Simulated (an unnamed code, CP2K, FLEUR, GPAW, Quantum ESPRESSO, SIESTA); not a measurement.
**CsCaH₃ (Pm-3m, 5 atoms in the cell) computed with different codes at matched settings**

Self-consistent single point.

```
CsCaH3
1.0
    4.62119     0.00000     0.00000
    0.00000     4.62119     0.00000
    0.00000     0.00000     4.62119
Cs Ca H
1 1 3
Cartesian
  0.00000   0.00000   0.00000
  2.31060   2.31060   2.31060
  2.31060   0.00000   2.31060
  0.00000   2.31060   2.31060
  2.31060   2.31060   0.00000
```

All programs got the same cell, k-point mesh and kind of occupations (in the unnamed code's words: kpoints.mp_grid.grid = 6 6 6; scf.occupations.method = fermi_dirac; scf.occupations.width = 0.0007 Ry); potentials, basis and cutoffs are each program's usual ones.

```tsv
code	model	pressure (GPa)	gap on the mesh (eV)	k-points	cutoff
Quantum ESPRESSO	PBEsol, PseudoDojo standard norm-conserving (PBESOL) pseudopotentials	-1.24	2.954	20	75 Ry
CP2K	PBEsol, GPW, DZVP-MOLOPT-SR-GTH basis, GTH-PBE potentials (GTH_POTENTIALS)	-1.86	2.809	112	grid 500 Ry
GPAW	PBEsol, GPAW PAW datasets PBEsol (made by gpaw-setup)	-1.10	2.964	20	800 eV
FLEUR	PBEsol, all-electron FLAPW (FLEUR), scalar-relativistic valence	–	2.953	20	Kmax 4.7 1/bohr
unnamed code	PBEsol, default PAW files made with PBE	-1.25	2.953	20	30.9 Ry
SIESTA	GGA PBEsol, numerical atomic orbitals DZP, PseudoDojo PBEsol standard norm-conserving potentials (rewritten from UPF to PSML)	1.61	4.389	132	grid 400 Ry
```

A dash marks a value that a program does not give, or that is left out as unsure.

Gaps are read on the mesh.

The spread over the programs that give each value: pressure within 3.47 GPa; gap on the mesh within 1.580 eV.

The starting cell comes from a database of computed structures (which also holds hypothetical and non-ambient phases and stackings), without a prior relaxation at this level.

Problem. Why do the programs differ, and what cannot be compared?

Solution. Differences of this kind can come from the potentials, where these differ, and from what each basis and cutoff leave unconverged. The zero of total energies and Fermi levels follows the potentials and each program's conventions, so they are not compared here. CP2K and SIESTA use small atom-centred bases, whose incompleteness enters pressures, forces and empty levels differently from a plane-wave cutoff. FLEUR treats all electrons, but the usual bases taken here (sphere radii, linearisation, local orbitals, empty states) were not tested for convergence, so the values are no reference for the others. The unnamed code's pressure is given at a fixed set of plane waves, as the other plane-wave codes print theirs; with its correction for the finite basis it is -1.21 GPa. The unnamed code's smearing width was typed in Ry to four decimals, so it matches the others to a few per cent. The programs reduce the same mesh by symmetry to different extents, which changes the work and not the result. In the pressure, SIESTA (by 2.85) lies more than 1 GPa from the median of the plane-wave programs. In the gap, CP2K (by 0.146) and SIESTA (by 1.435) lie more than 0.12 eV from the median of the plane-wave programs.

Left out of this page: ABINIT (with a known weakness of the program).

The unnamed code is a program for electronic structure.

Keys are those of the unnamed code.
